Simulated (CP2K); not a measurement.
# A short convergence ladder for H4BrN (R3m, 6 atoms in the cell)

```yaml
crystal:
  lattice:
    - [4.01210, 0.00000, 0.00000]
    - [0.00000, 4.01210, 0.00000]
    - [0.00000, 0.00000, 4.01210]
  atoms:
    - { symbol: H, position: [0.14921, 0.14921, 0.85079] }
    - { symbol: H, position: [0.14921, 0.85079, 0.14921] }
    - { symbol: H, position: [0.85798, 0.85798, 0.85798] }
    - { symbol: H, position: [0.85079, 0.14921, 0.14921] }
    - { symbol: Br, position: [0.50000, 0.50000, 0.50000] }
    - { symbol: N, position: [0.00000, 0.00000, 0.00000] }
```

Base method: CP2K with LDA (Pade form), GPW, DZVP-MOLOPT-SR-GTH basis, GTH-PADE potentials (GTH_POTENTIALS).

Base settings: CUTOFF = 450 Ry; REL_CUTOFF = 50 Ry; KPOINTS/SCHEME = MONKHORST-PACK 3 3 3; XC_FUNCTIONAL = PADE; H/BASIS_SET = DZVP-MOLOPT-SR-GTH-q1; H/POTENTIAL = GTH-PADE-q1; Br/BASIS_SET = DZVP-MOLOPT-SR-GTH-q7; Br/POTENTIAL = GTH-PADE-q7; N/BASIS_SET = DZVP-MOLOPT-SR-GTH-q5; N/POTENTIAL = GTH-PADE-q5.

**The width of Fermi-Dirac smearing**

In this ladder: SMEAR/METHOD = FERMI_DIRAC.

The mesh stays at the base's, so the ladder's end is converged at best in this setting alone.

Only quantities that move along the ladder and can be compared are tabulated; the gap is left out on so coarse a mesh.

| ELECTRONIC_TEMPERATURE | free energy less the last step's (meV/atom) | pressure (GPa) | largest difference of a force vector from the last step's (eV/Å) |
|---|---|---|---|
| 11604.5 K | -24.39 | 2.07 | 0.041 |
| 5802.26 K | -0.44 | 1.33 | 0.001 |
| 2320.9 K | 0.00 | 1.31 | 0.000 |
| 1160.45 K | 0.00 | 1.31 | 0.000 |
| 232.09 K | 0.00 | 1.31 | 0.000 |

Widest ELECTRONIC_TEMPERATURE that holds the pressure within 0.5 GPa of the last step, with all finer ones: 5802.26 K; the step before is off by 0.76 GPa.

Widest ELECTRONIC_TEMPERATURE that holds the forces within 0.02 eV/Å of the last step, with all finer ones: 5802.26 K; the step before is off by 0.041 eV/Å.

Widest ELECTRONIC_TEMPERATURE that holds the free energy within 5 meV/atom of the last step, with all finer ones: 5802.26 K; the step before is off by 24 meV/atom.

On the base run: the starting cell comes from a database of computed structures (which also holds hypothetical and non-ambient phases and stackings), without a prior relaxation at this level. Its lattice was rescaled by up to half a per cent. One atom was moved a little off its site on purpose. Values carry the incompleteness of an atom-centred basis. In the base run, forces exceed 1 eV/Å.
